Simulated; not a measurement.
System: interstitial Zn in zinc-blende BN (charge state +2). The step: a concerted move, in which Zn travels most; the atom moves 1.72 Å along (-0.33, 0.00, 0.33) of the unit cell; the moving atom starts with neighbours 3 B at 1.88, B at 2.14; 3 N at 1.80, 3 N at 2.21 Å and ends with 3 B at 1.88, B at 2.14; 3 N at 1.80, 3 N at 2.21 Å. DFT values are from the program (plane-wave PAW, 420 eV unless said) in a cell of 64 host sites, spin-restricted, static, with no finite-size correction. The charge state is imposed; whether it is stable for some Fermi level was not computed. Sites that were not tried may lie lower. The start lies 0.55 eV above the lowest site run (PBE). For the PBE band: the check of the saddle point's order was inconclusive, and it lies on a symmetry element of the cell, where a band can be held.

```
Level                                                                           Forward barrier (eV)  Cost of the band or of the saddle's single point
------------------------------------------------------------------------------  --------------------  ------------------------------------------------
CHGNet universal potential (has no charge state), its own band                                  1.23                                                 -
PBE, a 2×2×2 k-point mesh shifted by half a step, band relaxed                                  0.33                           roughly 60 core-minutes
PBE, a 3×3×3 k-point mesh shifted by half a step, same geometries                               0.33                          roughly 2.0 core-minutes
r2SCAN at 500 eV, a 2×2×2 k-point mesh shifted by half a step, same geometries                   ___            about 80 core-seconds (a rough figure)
```

What belongs in the gaps?


- r2SCAN at 500 eV, a 2×2×2 k-point mesh shifted by half a step, same geometries, Forward barrier (eV): 0.35

The program is a first-principles code.
